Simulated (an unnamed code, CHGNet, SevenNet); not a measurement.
## HgO (P3₂21, No. 154, 6 atoms in the cell; start mp-1077107; a measured phase of this formula has another space group): equilibrium lattice constant a by level of theory

No measured value is used here.

```
level (code)         value (Å)
-------------------  ---------
CHGNet 0.3.0             3.726
SevenNet-0               3.776
SevenNet-l3i5            3.738
LDA (unnamed code)             3.522
PBE (unnamed code)             3.810
PBEsol (unnamed code)          3.615
PBE-D3(BJ) (unnamed code)      3.662
```

Density-functional levels without +SOC have no spin–orbit coupling. CHGNet 0.3.0, SevenNet-0, SevenNet-l3i5, PBE, PBE-D3(BJ): the relaxation could not lower the start's symmetry, so the cell can be a saddle point above a distorted one. The unnamed code's density-functional and Hartree–Fock values are scalar-relativistic unless marked +SOC, with PAW data made under PBE.

Machine-learned potentials (CHGNet 0.3.0, SevenNet-0, SevenNet-l3i5) are trained on DFT data: a solid inside that data is no test of them.

A start named mp-… is a Materials Project structure, which need not be a measured phase.

The unnamed code is a first-principles code.
